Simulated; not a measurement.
Start from Pb in the fcc (Cu type) structure (space group Fm-3m, No. 225; a = 5.0400 Å; relaxed with 0.1 eV smearing). Axes: x, y, z lie along the cube axes.

Level of theory: PBE, scalar-relativistic without spin-orbit coupling.

Before the change:

* **Band gap**: zero

It is then changed as follows: uniaxial strain ε_zz = −1.00 %, all other strain components held at zero, atoms relaxed at fixed cell.

How does this affect the energy relative to the base, stress and band gap?

The energy increases by 0.5 meV/atom; the stress (xx, yy, zz, yz, xz, xy; compression positive) is (0.4, 0.4, 0.5, 0.0, 0.0, 0.0) GPa; the band gap stays zero.

No phonon test of stability was made.
